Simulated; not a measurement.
Input and output of a self-consistent single point for FeIr (R3m, 2 atoms in the cell) (unnamed code).

Level of theory: PBEsol, default PAW files made with PBE (plane waves; the unnamed code).

The change in words: lattice scaled by 0.98; basis.ecutwfc: 420 eV → 230 eV. Reference geometry:
```yaml
crystal:
  lattice:
    - [1.35163, 0.78037, 4.22853]
    - [-1.35163, 0.78037, 4.22853]
    - [0.00000, -1.56073, 4.22853]
  atoms:
    - { symbol: Fe, position: [0.00394, 0.00394, 0.00394], spin: 4.0 }
    - { symbol: Ir, position: [0.50000, 0.50000, 0.50000], spin: 1.0 }
```
(The spins are starting values, not results.)

Reference input (self-consistent single point, DFT, PBEsol, plane waves, default PAW files made with PBE): basis.ecutwfc = 420 eV; kpoints.mp_grid.grid = 10 10 10; hamiltonian.xc = pbesol; hamiltonian.pseudopotentials = {kind: paw} (the program's default PAW files); magnetization.spin_polarized = true; scf.occupations.method = gaussian; scf.occupations.width = 0.1 eV. This run's input differs from it in these lines:

Unnamed-code input:
```diff
@@ -2,5 +2,5 @@
   lattice:
-    - [1.351633, 0.780366, 4.228528]
-    - [-1.351633, 0.780366, 4.228528]
-    - [0.000000, -1.560731, 4.228528]
+    - [1.324600, 0.764759, 4.143957]
+    - [-1.324600, 0.764759, 4.143957]
+    - [0.000000, -1.529516, 4.143957]
   atoms:
@@ -9,3 +9,3 @@
 basis:
-  ecutwfc: 420.0
+  ecutwfc: 230.0
 kpoints:
```

Output (repeated stretches shortened):

```
SCF iter   1: F=—  HF=-16239.901207 eV  |F-HF|=—  |Δ(HF+E_count)|=         —  Δρ=1.88e-1 (↑1.88e-1 ↓8.78e-2)  dr2=4.43e0  dr2_m=3.60e0  M=2.219 μB ∫|m|=2.313 μB  β_m=0.30  ethr=3.10e-3  ⟨swp⟩=4.6  Hψ=19603  notcnv=0
Mixer restart at iter 1: flushing history
all-band conjugate gradients solve this SCF's bands
preconditioner: auto → none
   [... lines left out ...]
SCF iter  11: F=—  HF=-16238.273505 eV  |F-HF|=—  |Δ(HF+E_count)|=   2.54e-8  Δρ=7.71e-6 (↑3.93e-6 ↓7.71e-6)  dr2=2.69e-8  dr2_m=1.72e-9  M=2.746 μB ∫|m|=2.840 μB  β_m=0.90  ethr=8.72e-10  ⟨swp⟩=2.0  Hψ=6264  notcnv=0  defer=351
SCF iter  12: F=-16238.273505 eV  HF=-16238.273505 eV  |F-HF|=8.36e-9  |Δ(HF+E_count)|=   3.22e-9  Δρ=3.34e-6 (↑3.11e-6 ↓3.34e-6)  dr2=9.28e-9  dr2_m=3.81e-11  M=2.746 μB ∫|m|=2.840 μB  ethr=8.15e-11  ⟨swp⟩=4.7  Hψ=17941  notcnv=0
SCF 1 converged in 12 iterations: F = -16238.273505 eV  dr2 = 9.28e-9
Magnetization: 2.7459 μB (17.8730 up, 15.1270 down)
Absolute magnetization: 2.8399 μB (∫|ρ↑−ρ↓|, with the PAW one-centre terms)
Spin contamination: 0.0881 ħ² per cell (⟨S²⟩ above its minimum at these occupations)
Per-site moments (μB) at R_I (Å): [(2.590361353828982, 1.0461480639376914), (0.1773396893357333, 1.0461480639376914)]
Free energy (F): -16238.273505 eV
Internal energy: -16238.263928 eV  (E = F + TS)
E sigma→0 (E₀):  -16238.268716 eV
Entropy (-TS):   -0.009577 eV (-4.789 meV/atom)
Fermi energy:    22.673604 eV
--- Forces (eV/Å), atoms counted from 1 ---
  atom   1  Fe     0.00000000    -0.00000002    -0.30294051
  atom   2  Ir     0.00000000     0.00000002     0.30292954
--- Stress (GPa, compression-positive) ---
       20.933643       0.000000       0.000000
        0.000000      20.933643       0.000000
        0.000000       0.000000      23.964858
  P = ⅓ Tr σ = 21.9440 GPa (219.440 kbar)
  The stress holds the Pulay correction. Without it, at fixed plane waves, as pw.x and ABINIT print it: P = -310.1247 GPa
```

The run converged in 12 iterations. Against the reference run the free energy goes up by 4.78 eV/atom, the pressure goes from -11.45 to 21.94 GPa, the largest force goes from 0.404 to 0.303 eV/Å and the size of the net moment goes from 1.29 to 1.37 μB/atom.

The starting cell comes from a database of computed structures (which also holds hypothetical and non-ambient phases and stackings), without a prior relaxation at this level. Its lattice was rescaled by up to half a per cent. One atom was moved a little off its site on purpose. For this run, on top of that: lattice scaled by 0.98. With one magnetic atom in the cell only a parallel order is possible. The unnamed code's pressure includes its estimate of the finite-basis (Pulay) stress. Without the estimate this run gives -310.12 GPa. The cutoff lies below the one recommended for these files, and the basis is far from converged: nearly all of the rise in energy comes from the missing plane waves, not from the compression. The pressure is what is left after a Pulay correction many times its size, so its change is no measure of the compression alone.
